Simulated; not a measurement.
Start of a relaxation of rutile SnO2 (0 0 1) on zinc-blende InSb (0 0 1) (film strained to the substrate, started from cuts of the bulks and a machine-learned relaxation; slabs In4Sb4 and Sn8O16, which can lie off the formulas), prepared with a machine-learned potential:

```yaml
crystal:
  lattice:
    - [4.69343, 0.00000, -0.01687]
    - [0.00000, 4.69343, 0.01328]
    - [0.67622, 2.04284, 26.72413]
  atoms:
    - { symbol: In, position: [0.95817, 0.96046, 0.21800] }
    - { symbol: In, position: [0.45901, 0.69114, 0.09641] }
    - { symbol: In, position: [0.95253, 0.97612, 0.46806] }
    - { symbol: In, position: [0.41654, 0.40235, 0.34490] }
    - { symbol: Sb, position: [0.94945, 0.48855, 0.15559] }
    - { symbol: Sb, position: [0.30765, 0.22040, 0.03313] }
    - { symbol: Sb, position: [0.90734, 0.50166, 0.40354] }
    - { symbol: Sb, position: [0.44963, 0.93613, 0.28044] }
    - { symbol: Sn, position: [0.90863, 0.96042, 0.59515] }
    - { symbol: Sn, position: [0.43011, 0.47213, 0.53435] }
    - { symbol: O, position: [0.20007, 0.63979, 0.59522] }
    - { symbol: O, position: [0.69498, 0.82608, 0.53347] }
    - { symbol: O, position: [0.10487, 0.17610, 0.53280] }
    - { symbol: O, position: [0.61691, 0.28272, 0.59788] }
    - { symbol: Sn, position: [0.89098, 0.91277, 0.71995] }
    - { symbol: Sn, position: [0.39531, 0.44091, 0.65817] }
    - { symbol: O, position: [0.18486, 0.59247, 0.72059] }
    - { symbol: O, position: [0.69432, 0.75537, 0.65807] }
    - { symbol: O, position: [0.10709, 0.11622, 0.65781] }
    - { symbol: O, position: [0.59456, 0.22923, 0.72031] }
    - { symbol: Sn, position: [0.87151, 0.85164, 0.84486] }
    - { symbol: Sn, position: [0.38279, 0.38137, 0.78231] }
    - { symbol: O, position: [0.17330, 0.54106, 0.84445] }
    - { symbol: O, position: [0.67801, 0.70049, 0.78235] }
    - { symbol: O, position: [0.08518, 0.06541, 0.78265] }
    - { symbol: O, position: [0.58024, 0.17246, 0.84458] }
    - { symbol: Sn, position: [0.87492, 0.81091, 0.97121] }
    - { symbol: Sn, position: [0.36848, 0.33007, 0.90586] }
    - { symbol: O, position: [0.14938, 0.45643, 0.96950] }
    - { symbol: O, position: [0.66663, 0.64285, 0.90822] }
    - { symbol: O, position: [0.07107, 0.01082, 0.90570] }
    - { symbol: O, position: [0.53634, 0.10764, 0.96931] }
```

These are PBE (plane waves to 420 eV, PAW) values and carry that method's errors. No spin–orbit coupling; the runs are not spin-polarised. Its k-point mesh 5×5×1, Fermi–Dirac width 0.05 eV.

Held fixed: cell quantities a, b, gamma; free forces relaxed under 0.04 eV/Å.

Task: What does it relax into, and how much energy is released?

Result: The energy falls by 0.541 eV, and the end has space group P1.

```yaml
crystal:
  lattice:
    - [4.69338, -0.00011, 0.02725]
    - [0.00000, 4.69343, 0.00987]
    - [0.92612, 2.02444, 26.35998]
  atoms:
    - { symbol: In, position: [0.98292, 0.06124, 0.21348] }
    - { symbol: In, position: [0.55107, 0.60616, 0.08367] }
    - { symbol: In, position: [0.98259, 0.95401, 0.46735] }
    - { symbol: In, position: [0.45634, 0.51342, 0.33943] }
    - { symbol: Sb, position: [0.02337, 0.59128, 0.14957] }
    - { symbol: Sb, position: [0.24073, 0.14360, 0.03322] }
    - { symbol: Sb, position: [0.94259, 0.48253, 0.40380] }
    - { symbol: Sb, position: [0.46957, 0.04154, 0.27647] }
    - { symbol: Sn, position: [0.91037, 0.95906, 0.59519] }
    - { symbol: Sn, position: [0.41362, 0.49406, 0.53265] }
    - { symbol: O, position: [0.20302, 0.63559, 0.59687] }
    - { symbol: O, position: [0.72606, 0.80679, 0.53184] }
    - { symbol: O, position: [0.14376, 0.14363, 0.53142] }
    - { symbol: O, position: [0.61346, 0.27687, 0.59489] }
    - { symbol: Sn, position: [0.88277, 0.89960, 0.72107] }
    - { symbol: Sn, position: [0.39863, 0.42685, 0.65838] }
    - { symbol: O, position: [0.18473, 0.58813, 0.72152] }
    - { symbol: O, position: [0.69475, 0.74453, 0.65854] }
    - { symbol: O, position: [0.09610, 0.11449, 0.65864] }
    - { symbol: O, position: [0.58084, 0.21168, 0.72158] }
    - { symbol: Sn, position: [0.85224, 0.84564, 0.84706] }
    - { symbol: Sn, position: [0.36772, 0.37248, 0.78369] }
    - { symbol: O, position: [0.15697, 0.53645, 0.84693] }
    - { symbol: O, position: [0.67121, 0.68270, 0.78458] }
    - { symbol: O, position: [0.06357, 0.06228, 0.78452] }
    - { symbol: O, position: [0.54855, 0.15495, 0.84718] }
    - { symbol: Sn, position: [0.83133, 0.78614, 0.97451] }
    - { symbol: Sn, position: [0.33778, 0.32153, 0.90870] }
    - { symbol: O, position: [0.13378, 0.46258, 0.97463] }
    - { symbol: O, position: [0.64628, 0.62591, 0.91107] }
    - { symbol: O, position: [0.03619, 0.00383, 0.91046] }
    - { symbol: O, position: [0.51798, 0.10264, 0.97194] }
```
